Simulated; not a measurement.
**SnSe2 under a change: isotropic strain −1.50 %**

Take SnSe$_{2}$ in the CdI2 type structure (space group P-3m1, No. 164; a = 3.7936 Å, c = 5.7438 Å; layered, stacked along the Cartesian z axis) as the base.

The change: every lattice vector is shortened by 1.50 %, atoms relaxed at fixed cell.

Calculations: Kohn–Sham DFT with the PBEsol-D3(BJ) functional, run with PAW and 420 eV plane waves, scalar-relativistic without spin-orbit coupling. k-mesh 10×10×6 (Γ-centred); smearing 0.05 eV (Fermi–Dirac).

```json
[
 {"quantity": "volume per atom", "base": "23.86 Å³", "changed": "22.81 Å³", "shift": "-1.058 Å³"},
 {"quantity": "space group", "base": "P-3m1 (No. 164)", "changed": "P-3m1 (No. 164)", "shift": "–"},
 {"quantity": "shortest interatomic distance", "base": "2.704 Å", "changed": "2.685 Å", "shift": "-0.019 Å"},
 {"quantity": "energy relative to the base (free energy F)", "base": "0 meV/atom", "changed": "+8.1 meV/atom", "shift": "+8.1 meV/atom"},
 {"quantity": "pressure (mean of the normal stresses, compression positive)", "base": "0.0 GPa", "changed": "2.6 GPa", "shift": "+2.6 GPa"},
 {"quantity": "band gap", "base": "zero", "changed": "zero", "shift": "–"},
 {"quantity": "largest internal atomic displacement", "base": "–", "changed": "0.036 Å", "shift": "–"}
]
```

The mesh was chosen for an insulator and is coarse for the gapless case. Stability against distortions was not tested. All final runs are without spin polarisation. Gaps under 0.05 eV, about the width of the smearing, are given as zero. The zero or small gap of SnSe2 can change with the level of theory.
